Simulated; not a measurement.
BN: response to strain

Start from BN in the h-BN type structure (space group P6_3/mmc, No. 194; a = 2.506 Å, c = 6.616 Å; layered, stacked along the Cartesian z axis). Axes: x lies along a and z along c of the hexagonal cell.

Strains are applied to the cell and any free atomic positions relax; under stress the whole cell relaxes.

Levels (PAW, earlier PAW set): PBE-D3(BJ) (420 eV, no spin-orbit coupling); r2SCAN+rVV10 (500 eV, no spin-orbit coupling).

The base cell above is that of PBE-D3(BJ); each level relaxes its own structures.

Notes on the quantities. energy relative to the base: free energy F.

```tsv
case	energy relative to the base, PBE-D3(BJ)	energy relative to the base, r2SCAN+rVV10
uniaxial strain ε_xx = −0.88 %	+1.9 meV/atom	+2.0 meV/atom
uniaxial strain ε_yy = −0.84 %	+1.8 meV/atom	+1.8 meV/atom
strain tensor (xx, yy, zz, yz, xz, xy) = (+0.44, +0.73, −2.27, −0.31, +0.60, −0.15) %	+2.7 meV/atom	+2.9 meV/atom
tensor shear ε_yz = +1.84 %	+0.2 meV/atom	+0.2 meV/atom
uniaxial stress, 8 GPa compression along x	+2.1 meV/atom	+1.9 meV/atom
```

The two levels differ by at most about 0.3 meV/atom. Near ties aside, they put the cases in the same order.

Stability under load was not tested beyond the relaxation.
